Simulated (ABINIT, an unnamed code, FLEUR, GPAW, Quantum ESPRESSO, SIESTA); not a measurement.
**BeO (P6_3mc, 8 atoms in the cell) computed with different codes at matched settings**

Self-consistent single point.

```
CELL_PARAMETERS angstrom
      2.74366     0.00000     0.00000
     -1.37183     2.37608     0.00000
      0.00000     0.00000     8.98205
ATOMIC_POSITIONS crystal
  Be 0.00000 0.00000 0.00000
  Be 0.00000 0.00000 0.50000
  Be 0.66667 0.33333 0.75018
  Be 0.33333 0.66667 0.25018
  O  0.00000 0.00000 0.81216
  O  0.00000 0.00000 0.31216
  O  0.66667 0.33333 0.56329
  O  0.33333 0.66667 0.06329
```

Shared settings, as the unnamed code writes them: kpoints.mp_grid.grid = 8 8 2; scf.occupations.method = gaussian; scf.occupations.width = 0.02 Ry. Potentials and cutoffs stand in the table.

```
code                                                                                                                                model  pressure (GPa)  largest force (eV/Å)  gap on the mesh (eV)           cutoff
----------------  -----------------------------------------------------------------------------------------------------------------------  --------------  --------------------  --------------------  ---------------
GPAW                                                                                         PBE, GPAW PAW datasets PBE (gpaw-data 1.0.1)               –                 0.211                 6.964           900 eV
SIESTA            GGA PBE, numerical atomic orbitals DZP, PseudoDojo PBE standard norm-conserving potentials (rewritten from UPF to PSML)           -6.00                 0.284                 6.929      grid 400 Ry
ABINIT                                                                                                        PBE, PAW (JTH v2.0 PBE PAW)           -9.39                 0.211                 6.968            24 Ha
unnamed                                                                                                                    PBE, PAW files           -8.93                 0.210                 6.970          default
Quantum ESPRESSO                                                          PBE, PseudoDojo standard norm-conserving (PBE) pseudopotentials           -8.75                 0.209                 7.019            90 Ry
FLEUR                                                                        PBE, all-electron FLAPW (FLEUR), scalar-relativistic valence               –                     –                 7.046  Kmax 4.1 1/bohr
```

Size of the force on each atom (eV/Å): Sizes of forces hide their directions.

| code | Be1 | Be2 | Be3 | Be4 | O5 | O6 | O7 | O8 |
|---|---|---|---|---|---|---|---|---|
| GPAW | 0.152 | 0.152 | 0.047 | 0.047 | 0.105 | 0.105 | 0.211 | 0.211 |
| SIESTA | 0.284 | 0.284 | 0.075 | 0.075 | 0.060 | 0.060 | 0.166 | 0.166 |
| ABINIT | 0.160 | 0.160 | 0.046 | 0.046 | 0.097 | 0.097 | 0.211 | 0.211 |
| unnamed code | 0.157 | 0.157 | 0.048 | 0.048 | 0.100 | 0.100 | 0.210 | 0.210 |
| Quantum ESPRESSO | 0.156 | 0.156 | 0.048 | 0.048 | 0.101 | 0.101 | 0.209 | 0.209 |

A dash marks a value that a program does not give, or that is left out as unsure.

Gaps are read on the mesh.

The spread over the programs that give each value: pressure within 3.39 GPa; largest force within 0.075 eV/Å; gap on the mesh within 0.117 eV.

SIESTA uses small atom-centred bases, whose incompleteness enters pressures, forces and empty levels differently from a plane-wave cutoff. FLEUR treats all electrons, but the usual bases taken here (sphere radii, linearisation, local orbitals, empty states) were not tested for convergence, so the values are no reference for the others. The unnamed code's pressure is given at a fixed set of plane waves, as the other plane-wave codes print theirs; with its correction for the finite basis it is -8.45 GPa (the shift of 0.48 GPa shows how far the cutoff is from converged). The pressure of GPAW is left out: its cutoff lies under the one at which its stress was checked. In the pressure, SIESTA (by 2.92) lies more than 1 GPa from the median of the plane-wave programs. In the force vectors, SIESTA (by 0.161) lies more than 0.08 eV/Å from the median of the plane-wave programs.

On the base mesh (7 7 2) the same programs gave: the unnamed code pressure -8.94 GPa, gap on the mesh 6.970 eV; Quantum ESPRESSO pressure -8.75 GPa, gap on the mesh 7.019 eV; ABINIT pressure -9.39 GPa, gap on the mesh 6.968 eV; FLEUR gap on the mesh 7.044 eV; SIESTA pressure -6.00 GPa, gap on the mesh 6.929 eV.

The starting cell was generated: these elements placed on a structure prototype, without a prior relaxation; it need not be a known phase or ordering of this composition. Its lattice was rescaled by a random factor within 2.5 % of one.

Left out of this page: CP2K (on another mesh).

Keys are those of the unnamed code.
